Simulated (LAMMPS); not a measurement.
Atomistic model of a twist boundary about [110] in Cu (fcc), boundary plane (110), in-plane axes [1-14] of one grain along [-114] of the other.

All values are model results, not measurements: classical force field (static), pair style eam, the elements' _u3.eam files (universal-3 set of Foiles, Baskes and Daw), run in LAMMPS.

```yaml
boundary energy (lowest found): 0.873 J/m²
excess_volume: 0.22 Å
"Σ": 9
rotation_about_the_axis: 38.94 °
disorientation (full cubic symmetry): 38.94 °
largest_excess_energy_of_an_atom: 0.28 eV
lattice constant at 0 K: 3.615 Å
cost: about 110 core-seconds (a rough figure)
```

Potential: the _u3.eam files of the LAMMPS distribution; the Cu file's header cites Foiles et al, Phys Rev B, 33, 7983 (1986).

Caution: the lowest energy was reached by 1 of 60 starts, so a lower structure may have been missed.
